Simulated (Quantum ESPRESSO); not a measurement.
**Quick settings and what they miss: a (100) slab of Be3Ru (cut from a parent of space group no. 139; 16 atoms in the cell)**

Self-consistent single point.

```
CELL_PARAMETERS angstrom
      3.16511     0.00000     0.00000
      0.00000     7.49729     0.00000
      0.00000     0.00000    18.74760
ATOMIC_POSITIONS crystal
  Be 0.52058 0.24200 0.45832
  Be 0.99788 0.25058 0.37593
  Be 0.48363 0.99615 0.37137
  Be 0.00260 0.75452 0.37055
  Be 0.49286 0.74435 0.45645
  Be 0.96929 0.49938 0.45304
  Be 0.49662 0.25629 0.62457
  Be 0.00740 0.25050 0.53995
  Be 0.47964 0.98647 0.54346
  Be 0.00436 0.74598 0.54129
  Be 0.50775 0.75479 0.62604
  Be 0.02569 0.49529 0.63355
  Ru 0.00996 0.00634 0.46007
  Ru 0.48933 0.50506 0.37428
  Ru 0.01293 0.00232 0.62824
  Ru 0.49949 0.50996 0.54291
```

Method of the run: PBEsol, SSSP 1.1.2 precision (PBE) pseudopotentials (plane waves; Quantum ESPRESSO 7.5).

Base settings: ecutwfc = 75 Ry; occupations = smearing; smearing = marzari-vanderbilt; degauss = 0.0073499 Ry; input_dft = pbesol; potentials = {Be: Be_ONCV_PBE-1.0.oncvpsp.upf, Ru: Ru_ONCV_PBE-1.0.oncvpsp.upf}; K_POINTS = automatic 5 2 1 0 0 0; tefield = true; dipfield = true; edir = 3; emaxpos = 0.972; eopreg = 0.05.

Tight run (finer mesh or higher cutoff; not a proven limit): ecutwfc: 75 Ry → 105 Ry; conv_thr: 1e-10 Ry → 7.3e-11 Ry; K_POINTS: automatic 5 2 1 0 0 0 → automatic 7 3 1 0 0 0. It gave Fermi level (on the code's own zero) 1.66 eV; largest force (vector length) 1.531 eV/Å.

Quick runs, as changes from the base:
- A: the base itself
- B: ecutwfc: 75 Ry → 52 Ry; conv_thr: 1e-10 Ry → 7.3e-05 Ry; K_POINTS: automatic 5 2 1 0 0 0 → automatic 4 4 1 0 0 0
- C: smearing: marzari-vanderbilt → methfessel-paxton; degauss: 0.0073499 Ry → 0.019992 Ry; K_POINTS: automatic 5 2 1 0 0 0 → automatic 4 4 1 0 0 0

The count of work is k-points × plane waves × bands × iterations; it is no time. Core times come from one kind of shared machine and are given to one figure; runs under 30 s give none.

The starting cell comes from a database of computed structures (which also holds hypothetical and non-ambient phases and stackings), without a prior relaxation at this level. The slab is cut from that crystal, and its faces are unrelaxed. Its atoms were displaced at random. Spin polarisation is off. In the base run, forces exceed 1 eV/Å. Without a gap this mesh is coarse (it stands for a supercell whose shortest in-plane vector is 15 Å).

| run | energy less tight (meV/atom) | largest miss in a force vector (eV/Å) | count of work / tight | core time / tight (rough) |
|---|---|---|---|---|
| A | 0.4 | 0.086 | 0.32 | 0.2 |
| B | 12.8 | 0.226 | 0.17 | 0.2 |
| C | 7.4 | 0.221 | 0.53 | 0.5 |

Among the runs at the tight run's level, the energy misses run from 0.4 to 12.8 meV/atom.

Left out of this page: 3 runs of the series outside the window shown, repeating another row's setting, or not comparable.
